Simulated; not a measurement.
**Habitual settings against a tight run: SiTe2 (P1, 3 atoms in the cell)**

Self-consistent single point.

```
CELL_PARAMETERS angstrom
      3.80047     0.00000     0.00000
     -1.90023     3.29130     0.00000
      0.00000     0.00000     7.07909
ATOMIC_POSITIONS crystal
  Si 0.00578 0.99636 0.99770
  Te 0.33682 0.67141 0.76999
  Te 0.65740 0.33222 0.23232
```

Method of the run: LDA (PW92), harder PAW files (source: dft) made with PBE (plane waves).

Base settings: basis.ecutwfc = 640 eV; kpoints.mp_grid.grid = 7 7 3; hamiltonian.xc = lda; hamiltonian.pseudopotentials = {kind: paw, source: dft}; scf.occupations.method = cold; scf.occupations.width = 0.05 eV.

Tight run (finer mesh or higher cutoff; not a proven limit): basis.ecutwfc: 640 eV → 895 eV; kpoints.mp_grid.grid: 7 7 3 → 10 10 5; scf.convergence.dr2_threshold: default (1e-07 eV) → 1e-09 eV. It gave Fermi level (on the code's own zero) 8.07 eV; pressure -3.31 GPa; largest force (vector length) 0.371 eV/Å.

Quick runs, as changes from the base:
- A: the base itself
- B: basis.ecutwfc: 640 eV → 385 eV; kpoints.mp_grid.grid: 7 7 3 → 6 6 6; scf.occupations.method: cold → fermi_dirac; scf.occupations.width: 0.05 eV → 0.272 eV; scf.convergence.dr2_threshold: default (1e-07 eV) → 0.0001 eV
- C: basis.ecutwfc: 640 eV → 385 eV; kpoints.mp_grid.grid: 7 7 3 → 3 3 3
- D: basis.ecutwfc: 640 eV → 510 eV; kpoints.mp_grid.grid: 7 7 3 → 6 6 6; hamiltonian.xc: lda → pbesol; scf.occupations.method: cold → fermi_dirac; scf.occupations.width: 0.05 eV → 0.272 eV; scf.convergence.dr2_threshold: default (1e-07 eV) → 0.0001 eV [PBEsol]
- E: basis.ecutwfc: 640 eV → 320 eV; kpoints.mp_grid.grid: 7 7 3 → 2 2 2; scf.occupations.method: cold → methfessel_paxton; scf.occupations.width: 0.05 eV → 0.2 eV; scf.convergence.dr2_threshold: default (1e-07 eV) → 0.001 eV

Energies are extrapolated to zero smearing width, which holds to low order in the width alone.

Dashes: energy of D, another energy zero.

† marks runs with another functional, U, potentials or spin treatment: their distance from the tight run is not a convergence error alone.

The count of work is k-points × plane waves × bands × iterations; it is no time. 

Pressures in the table are the program's without its Pulay estimate, at a fixed set of plane waves; the tight run's value above holds the estimate.

The starting cell comes from a database of computed structures (which also holds hypothetical and non-ambient phases and stackings), without a prior relaxation at this level. Its atoms were displaced at random from the sites of space group no. 164. In the base run, with a pressure of about -3 GPa the cell is away from its equilibrium volume at this level. The run gives no clean gap (levels at the Fermi energy touch, overlap or are partly filled at this smearing), which alone does not show that the compound is a metal.

```csv
run,energy less tight (meV/atom),pressure less tight (GPa),largest miss in a force vector (eV/Å),count of work / tight
A,-6.6,-0.09,0.086,0.16
B,1786.1,-61.12,0.105,0.10
C,2046.7,-59.00,0.354,0.017
D†,–,-1.48,0.179,0.16
E,8710.9,-194.80,1.081,0.0044
```

Among the runs at the tight run's level, the energy misses run from 6.6 to 8710.9 meV/atom.

Left out of this page: 1 run of the series outside the window shown, repeating another row's setting, or not comparable.

Keys are those of the program.
